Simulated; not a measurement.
# Energy of the reaction between neutral defects in AlN (wurtzite, P6₃mc): levels of theory

We look at the energy of the reaction between neutral defects in AlN (wurtzite, P6₃mc). Reaction: cell B + Al (fcc) → cell A + 1/2 N2 (gas). The sign is products less reactants.

A: a supercell of 72 sites of AlN (wurtzite, P6₃mc) with In on a N site (4 Al at 2.36–2.39 Å); spin state with PBE: run without spin. This defect has partly filled dangling-bond levels by electron count, so a spin-polarised state, which wasn't tried, may lie lower and would lower the reaction energy.

B: a supercell of 72 sites of AlN (wurtzite, P6₃mc) with In on an Al site (4 N at 2.10–2.13 Å); spin state with PBE: run without spin.

Method: PAW, neutral cells at 0 K with nuclei at rest, on structures from PBE. The program runs with its default PAW set. Other levels take these structures. HSE06 runs on coarser k-point meshes, mended by the PBE difference between the two meshes. Some cells are metallic or hold partly filled levels, where a hybrid on a coarse mesh is less sure. The lattices are those relaxed with PBE, so at other levels the solids can be strained, which adds to the spread. Larger cells are relaxed from a start prepared with the learned potential CHGNet, on a coarser mesh till forces fall under 0.03 eV/Å, which some starts already meet. A dispersion term (D3(BJ), or D4 for r2SCAN) was computed beside these levels and is taken off wherever the name lacks it. The PAW files were made for PBE and serve at the other functionals too. Space groups of crystals are read within 0.01 Å. Spin-orbit coupling is left out. Cell B has symmetry P3m1 within 0.02 Å and got no random move, so less symmetric positions, which may lie lower, weren't tried.

```json
[
 {"Functional": "PBE", "value (eV)": "8.63"},
 {"Functional": "PBE+D3(BJ)", "value (eV)": "___"},
 {"Functional": "LDA", "value (eV)": "8.38"},
 {"Functional": "PBEsol", "value (eV)": "8.43"},
 {"Functional": "RPBE", "value (eV)": "___"},
 {"Functional": "r2SCAN+D4", "value (eV)": "9.46"},
 {"Functional": "HSE06+D3(BJ)", "value (eV)": "9.20"}
]
```

What belongs in the gaps?


- PBE+D3(BJ), value (eV): 8.52
- RPBE, value (eV): 8.68

The levels shown span 1.08 eV, from LDA (8.38) to r2SCAN+D4 (9.46).

Rough cost of one single point on cell A, against PBEsol's on the same shared machine and with each level's own mesh and cutoff: r2SCAN within a factor of 2, HSE06 about 10 times (HSE06 on a 2×2×2 mesh, the others on 3×3×2).
